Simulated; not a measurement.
An input (PBEsol (PAW, no spin-orbit coupling)):

Input:
```yaml
crystal:
  lattice:
    - [0.0146576266, 2.8526328053, 2.8422862453]
    - [2.8374003698, 0.0080473244, 2.8488965475]
    - [2.8523454009, 2.8741881386, -0.0068977066]
  atoms:
    - { symbol: As, position: [0, 0, 0] }
    - { symbol: Y, position: [0.5, 0.5, 0.5] }
basis: { ecutwfc: 420, ecutrho_ratio: 4, xc_grid: 2, fft_grid_basis: typed }
kpoints: { mp_grid: { grid: [17, 17, 17] } }
hamiltonian:
  xc: pbesol
  dispersion: none
  pseudopotentials: { kind: paw }
scf: { occupations: { method: fermi_dirac, width: 0.1 }, convergence: { dr2_threshold: 0.0000000002 } }
relax: { f_tol: 0.005, max_steps: 50 }
output: { forces: true, stress: true }
checkpoint: { write: state.ck, write_every: 1000 }
```

### Question
Which symmetry and how many k-points will the program report, and about how many plane waves at Γ?

### Answer
Space group P-1 (ITA 2) with 2 operations, k-points 2457 of 4913, and 905 plane waves at Γ.

### Question
And the final pressure?

### Answer
2.33 GPa (compression positive).

The cells carry an imposed strain or load. No phonon test of stability was made. All final runs are without spin polarisation. The cell was made from YAs in the rock salt structure (space group Fm-3m, No. 225; a model cell) by this change: strain tensor (xx, yy, zz, yz, xz, xy) = (−1.27, −0.51, −0.87, −0.24, −0.01, +0.52) %.
